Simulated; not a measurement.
# The antipolar orthorhombic phase of HfO2 against guest size

Cells of 16 cation and 32 anion sites of HfO2, atoms and cell relaxed at PBE from the phase named, static lattice at 0 K. Energies are per cation site over the monoclinic cell of the same make-up. Metal guests replace cations. A vacancy empties an O site next to the guests. Where both kinds of O site were run, the lower is taken. These are ordered model cells; other placings weren't searched.

Plane-wave PAW runs of the program, PBE at 420 eV, without spin–orbit coupling or a Hubbard term. No spin polarisation.

Radii are Shannon's six-fold crystal radii of the formal state, as pymatgen tabulates them.

This series is shown because its other rows lie near a line; not every series does.

| cell | radius (Å) | energy over monoclinic (meV) |
|---|---|---|
| with one Mg and one O vacancy | 0.86 | 74 |
| with one Zn and one O vacancy | 0.88 | 72 |
| with one Ca and one O vacancy | 1.14 | 35 |
| with one Sr and one O vacancy | 1.32 | ? |
| with one Ba and one O vacancy | 1.49 | 3 |

Task: Fit a straight line to the 4 rows with values and predict the withheld one.

Result: The means are 1.092 Å and 46.0 meV; Σ(x − x̄)(y − ȳ) = -29.65 and Σ(x − x̄)² = 0.2595, so the slope is -114.3 meV per Å, and the rows scatter about the line by 3.2 meV (root mean square). At 1.32 the line gives 46.0 + (-114.3) × (0.228) = 20 meV. The run itself gave 4 meV, -16 meV from the line.
